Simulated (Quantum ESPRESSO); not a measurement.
**A self-consistent single point of a sheet of Te₂Pt (3 atoms in the cell) with Quantum ESPRESSO**

Level of theory: PBE, GBRV 1.5 ultrasoft (PBE) pseudopotentials (plane waves; Quantum ESPRESSO).

Input as run:

```fortran
&CONTROL
 calculation = 'scf',
 outdir = './work',
 pseudo_dir = './',
 tprnfor = .true.,
 tstress = .true.,
/
&SYSTEM
 ibrav = 0,
 nat = 3,
 ntyp = 2,
 ecutwfc = 40,
 ecutrho = 320,
 occupations = 'smearing',
 smearing = 'fd',
 degauss = 0.0073499,
/
&ELECTRONS
 conv_thr = 1.0d-10,
 mixing_beta = 0.3,
/
ATOMIC_SPECIES
Pt   195.0840  pt_pbe_v1.4.uspp.F.UPF
Te   127.6000  te_pbe_v1.uspp.F.UPF
ATOMIC_POSITIONS {angstrom}
Pt    0.00000000    0.00000000    8.63163650
Te    0.00000000    2.31723308   10.26327475
Te    2.00678272    1.15861654    6.99999825
K_POINTS {automatic}
8 8 1  0 0 0
CELL_PARAMETERS {angstrom}
   4.01356543     0.00000000     0.00000000
  -2.00678272     3.47584962     0.00000000
   0.00000000     0.00000000    17.26327300
```

Output, abridged:

```
     Message from routine setup:
     using ibrav=0 with symmetry is DISCOURAGED, use correct ibrav instead
     G-vector sticks info
     --------------------
     sticks:   dense  smooth     PW     G-vecs:    dense   smooth      PW
     Sum        1273     637    187               157205    55607    8849

     bravais-lattice index     =            0
     lattice parameter (alat)  =       7.5845  a.u.
     unit-cell volume          =    1625.2159 (a.u.)^3
     number of atoms/cell      =            3
     number of atomic types    =            2
     number of electrons       =        28.00
     number of Kohn-Sham states=           18
     kinetic-energy cutoff     =      40.0000  Ry
     charge density cutoff     =     320.0000  Ry
     scf convergence threshold =      1.0E-10
     mixing beta               =       0.3000
     number of iterations used =            8  plain     mixing
     Exchange-correlation= SLA  PW   PBE  PBE
                           (   1   4   3   4   0   0   0)

     crystal axes: (cart. coord. in units of alat)
               a(1) = (   1.000000   0.000000   0.000000 )
               a(2) = (  -0.500000   0.866025   0.000000 )
               a(3) = (   0.000000   0.000000   4.301231 )

     reciprocal axes: (cart. coord. in units 2 pi/alat)
               b(1) = (  1.000000  0.577350 -0.000000 )
               b(2) = (  0.000000  1.154701  0.000000 )
               b(3) = (  0.000000 -0.000000  0.232492 )

     ./pt_pbe_v1.4.uspp.F.UPF
     Pseudo is Ultrasoft + core correction, Zval = 16.0
     Using radial grid of  985 points,  6 beta functions with:
     Q(r) pseudized with  8 coefficients,  rinner =    1.300   1.300   1.300
                                                       1.300   1.300

     ./te_pbe_v1.uspp.F.UPF
     Pseudo is Ultrasoft + core correction, Zval =  6.0
     Using radial grid of  891 points,  5 beta functions with:
     Q(r) pseudized with  6 coefficients,  rinner =    1.800   1.800   1.800
                                                       1.800   1.800

     atomic species   valence    mass     pseudopotential
     Pt               16.00   195.08400     Pt( 1.00)
     Te                6.00   127.60000     Te( 1.00)

     12 Sym. Ops., with inversion, found

   Cartesian axes

     site n.     atom                  positions (alat units)
         1        Pt     tau(   1) = (   0.0000000   0.0000000   2.1506156  )
         2        Te     tau(   2) = (   0.0000000   0.5773503   2.5571465  )
         3        Te     tau(   3) = (   0.5000000   0.2886751   1.7440847  )

     number of k points=    10  Fermi-Dirac smearing, width (Ry)=  0.0073
                       cart. coord. in units 2pi/alat
        k(    1) = (   0.0000000   0.0000000   0.0000000), wk =   0.0312500
        k(    2) = (   0.0000000   0.1443376   0.0000000), wk =   0.1875000
        k(    3) = (   0.0000000   0.2886751   0.0000000), wk =   0.1875000
   [... 7 lines left out ...]

     Dense  grid:   157205 G-vectors     FFT dimensions: (  45,  45, 192)

     Smooth grid:    55607 G-vectors     FFT dimensions: (  32,  32, 135)

     Initial potential from superposition of free atoms

     starting charge      27.4996, renormalised to      28.0000

     negative rho (up, down):  1.915E-01 0.000E+00

     Self-consistent Calculation

     iteration #  1     ecut=    40.00 Ry     beta= 0.30
     Davidson diagonalization with overlap
     ethr =  1.00E-02,  avg # of iterations =  4.1

     negative rho (up, down):  1.833E-01 0.000E+00

     total energy              =    -263.20682013 Ry
     estimated scf accuracy    <       1.91945530 Ry

     iteration #  2     ecut=    40.00 Ry     beta= 0.30
     Davidson diagonalization with overlap
     ethr =  6.86E-03,  avg # of iterations =  2.0

     negative rho (up, down):  1.838E-01 0.000E+00

     total energy              =    -263.63232916 Ry
     estimated scf accuracy    <       0.96481187 Ry

     iteration #  3     ecut=    40.00 Ry     beta= 0.30
     Davidson diagonalization with overlap
     ethr =  3.45E-03,  avg # of iterations =  1.9

     negative rho (up, down):  1.817E-01 0.000E+00

     total energy              =    -263.72393313 Ry
     estimated scf accuracy    <       0.03587633 Ry

   [... 12 blocks of this kind left out ...]

     iteration # 16     ecut=    40.00 Ry     beta= 0.30
     Davidson diagonalization with overlap
     ethr =  5.43E-12,  avg # of iterations =  2.3

     negative rho (up, down):  1.802E-01 0.000E+00

     total energy              =    -263.73120640 Ry
     estimated scf accuracy    <          2.3E-09 Ry

     iteration # 17     ecut=    40.00 Ry     beta= 0.30
     Davidson diagonalization with overlap
     ethr =  5.43E-12,  avg # of iterations =  3.8

     negative rho (up, down):  1.802E-01 0.000E+00

     End of self-consistent calculation

          k = 0.0000 0.0000 0.0000 (  6971 PWs)   bands (ev):

   -52.7709 -52.6714 -52.6714 -12.0852 -11.0099  -4.7760  -4.0609  -4.0609
    -2.7869  -2.7869  -2.1572  -1.1687   0.1441   0.1441   1.8503   1.8503
     3.3402   4.3409

          k = 0.0000 0.1443 0.0000 (  6977 PWs)   bands (ev):

   -52.7708 -52.6719 -52.6716 -11.9430 -10.9595  -4.6245  -4.1611  -4.0159
    -2.9482  -2.8283  -2.3409  -0.9643  -0.3912   0.0350   1.0150   1.6716
     3.7688   4.5047

   [... 8 blocks of this kind left out ...]

     the Fermi energy is     0.1549 ev

!    total energy              =    -263.73120640 Ry
     estimated scf accuracy    <          1.7E-11 Ry
     smearing contrib. (-TS)   =      -0.00275994 Ry
     internal energy E=F+TS    =    -263.72844646 Ry

     The total energy is F=E-TS. E is the sum of the following terms:
     one-electron contribution =    -700.24466264 Ry
     hartree contribution      =     354.46035504 Ry
     xc contribution           =     -85.51463568 Ry
     ewald contribution        =     167.57049681 Ry

     convergence has been achieved in  17 iterations

     negative rho (up, down):  1.802E-01 0.000E+00

     Forces acting on atoms (cartesian axes, Ry/au):

     atom    1 type  1   force =     0.00000000   -0.00000000    0.00000000
     atom    2 type  2   force =    -0.00000000   -0.00000000   -0.06732942
     atom    3 type  2   force =     0.00000000    0.00000000    0.06732942

     Total force =     0.095218     Total SCF correction =     0.000002

     negative rho (up, down):  1.802E-01 0.000E+00
          total   stress  (Ry/bohr**3)                   (kbar)     P=      -28.74
  -0.00016300  -0.00000000   0.00000000          -23.98       -0.00        0.00
  -0.00000000  -0.00016300   0.00000000           -0.00      -23.98        0.00
   0.00000000   0.00000000  -0.00026011            0.00        0.00      -38.26

   JOB DONE.
```

The run converged in 17 iterations.

The starting cell was generated: these elements placed on a structure prototype, without a prior relaxation; it need not be a known phase or ordering of this composition. Spin polarisation is off. Forces in this geometry exceed 1 eV/Å.

Cost on one core of a shared machine: roughly 90 s.
